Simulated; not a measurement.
Take VBiO4 (space group I4_1/a, No. 88; a = 5.166 Å, c = 11.779 Å) as the base.

(Cell as relaxed with PBE.)

Levels (PAW, earlier PAW set): PBE (420 eV, no spin-orbit coupling); r2SCAN (500 eV, scalar-relativistic without spin-orbit coupling).

Each level relaxes its own structure.

```json
[
 {"base": "volume per atom", "PBE": "13.10 Å³", "r2SCAN": "12.70 Å³"},
 {"base": "lattice parameter a", "PBE": "5.166 Å", "r2SCAN": "5.121 Å"},
 {"base": "band gap", "PBE": "2.26 eV", "r2SCAN": "2.48 eV"}
]
```

It is then changed as follows: every lattice vector is stretched by 1.48 %, atoms relaxed at fixed cell.

```csv
quantity,PBE,r2SCAN
energy relative to the base (free energy F),+9.5 meV/atom,+10 meV/atom
band gap,2.34 eV,2.61 eV
shift of the gap caused by the change,+0.08 eV,+0.13 eV
"pressure (mean of the normal stresses, compression positive)",-49.5 kbar,-56.3 kbar
```

PBE's energy relative to the base lies 0.9 meV/atom below r2SCAN's; PBE's band gap lies 0.275 eV below r2SCAN's; PBE's shift of the gap caused by the change lies 0.05 eV below r2SCAN's; PBE's pressure lies 6.8 kbar above r2SCAN's. Neither level is exact; r2SCAN is the comparison here, not a measurement.

Spin-orbit coupling, missing from the scalar runs, can matter with Bi. The cells carry an imposed strain or load. Stability against distortions was not tested. Seeded moments were not kept for the base. All final runs are without spin polarisation.
